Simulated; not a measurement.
Base system: Hf in the hcp (Mg type) structure (space group P6_3/mmc, No. 194; a = 3.159 Å, c = 5.000 Å).

Modification: full substitution Hf → Sm, then cell and atoms are relaxed.

Levels (PAW): PBEsol (420 eV, spin-orbit coupling left out); r2SCAN (500 eV, no spin-orbit coupling).

The geometry is relaxed with PBEsol.

| Quantity | Result |
|---|---|
| PBEsol pressure | 0.0 GPa |
| PBEsol magnetic state | ferromagnetic |
| PBEsol largest site moment | 6.1 μB |

Task: How does going to r2SCAN change the pressure, magnetic state and largest site moment?

Result: The pressure goes from zero to 2.8 GPa; the magnetic state stays ferromagnetic; the largest site moment increases by 0.1 μB, from 6.1 μB to 6.2 μB.

Only ferromagnetic order was run, whereas real samarium orders antiferromagnetically at low temperature, in a different close-packed stacking. The moments are spin only, without the orbital part that opposes them in samarium. Their size points to a nearly divalent f shell, whereas samarium metal is trivalent, so pressure and moments belong to this f state. It was not checked for lower solutions. Higher levels are single points at the geometry relaxed with the first level. Swap products start from the parent's structure and symmetry; they can be hypothetical, and stability was not tested.
